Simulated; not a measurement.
A self-consistent single point of NaHg₃ (Pm-3m, 4 atoms in the cell) with the unnamed code.

Method of the run: PBEsol, PAW files made with PBE (plane waves; the unnamed code).

```
NaHg3
1.0
    4.64063     0.00000     0.00000
    0.00000     4.64063     0.00000
    0.00000     0.00000     4.64063
Na Hg
1 3
Direct
  0.00000   0.00000   0.00000
  0.00000   0.50000   0.50000
  0.50000   0.00000   0.50000
  0.50000   0.50000   0.00000
```

Reference input (self-consistent single point, DFT, LDA (PW92), plane waves, PAW files made with PBE): kpoints.mp_grid.grid = 10 10 10; hamiltonian.xc = lda; hamiltonian.pseudopotentials = {kind: paw} (the program's default PAW files); scf.occupations.method = gaussian; scf.occupations.width = 0.2 eV. This run's input differs from it in these lines:

Unnamed-code input:
```diff
@@ -13,3 +13,3 @@
 hamiltonian:
-  xc: lda
+  xc: pbesol
   pseudopotentials: { paw: { folder: ./paw }, kind: paw }
```

Log, with long lists cut:

```
SCF iter   1: F=—  HF=-42487.907778 eV  |F-HF|=—  |Δ(HF+E_count)|=         —  Δρ=4.83e-2  dr2=3.50e0  ethr=3.10e-3  ⟨swp⟩=6.6  Hψ=8377  notcnv=0
all-band conjugate gradients solve this SCF's bands
preconditioner: auto → Kerker (q_TF=auto, 2.565 Å⁻¹)
SCF iter   2: F=—  HF=-42487.049354 eV  |F-HF|=—  |Δ(HF+E_count)|=   8.58e-1  Δρ=2.28e-2  dr2=1.17e0  ethr=3.10e-3  ⟨swp⟩=2.1  Hψ=4326  notcnv=0  defer=102
   [... lines left out ...]
SCF iter   6: F=—  HF=-42486.547508 eV  |F-HF|=—  |Δ(HF+E_count)|=   9.92e-5  Δρ=2.77e-4  dr2=6.35e-5  ethr=3.02e-6  ⟨swp⟩=2.0  Hψ=3528  notcnv=0  defer=99
SCF iter   7: F=—  HF=-42486.547502 eV  |F-HF|=—  |Δ(HF+E_count)|=   5.72e-6  Δρ=1.19e-4  dr2=1.30e-5  ethr=9.21e-8  ⟨swp⟩=2.0  Hψ=3571  notcnv=0  defer=99
SCF iter   8: F=—  HF=-42486.547503 eV  |F-HF|=—  |Δ(HF+E_count)|=   4.48e-7  Δρ=3.07e-5  dr2=1.06e-6  ethr=1.89e-8  ⟨swp⟩=2.0  Hψ=3526  notcnv=0  defer=99
SCF iter   9: F=-42486.547503 eV  HF=-42486.547503 eV  |F-HF|=9.00e-9  |Δ(HF+E_count)|=   3.37e-7  Δρ=7.70e-6  dr2=6.91e-8  ethr=1.45e-10  ⟨swp⟩=9.9  Hψ=12638  notcnv=0
SCF 1 converged in 9 iterations: F = -42486.547503 eV  dr2 = 6.91e-8
Free energy (F): -42486.547503 eV
Internal energy: -42486.522824 eV  (E = F + TS)
E sigma→0 (E₀):  -42486.535164 eV
Entropy (-TS):   -0.024679 eV (-6.170 meV/atom)
Fermi energy:    11.115813 eV
--- Forces (eV/Å), atoms counted from 1 ---
  atom   1  Na    -0.00000000     0.00000000     0.00000000
   [... zero for the other atoms too ...]
--- Stress (GPa, compression-positive) ---
       -1.774206       0.000000       0.000000
        0.000000      -1.774206      -0.000000
        0.000000      -0.000000      -1.774206
  P = ⅓ Tr σ = -1.7742 GPa (-17.742 kbar)
  The stress holds the Pulay correction. Without it, at fixed plane waves, as pw.x and ABINIT print it: P = -1.8053 GPa
```

The run converged in 9 iterations. Against the reference run the pressure goes from -3.74 to -1.77 GPa.

The starting cell comes from a database of computed structures (which also holds hypothetical and non-ambient phases and stackings), without a prior relaxation at this level. The unnamed code's pressure includes its estimate of the finite-basis (Pulay) stress.
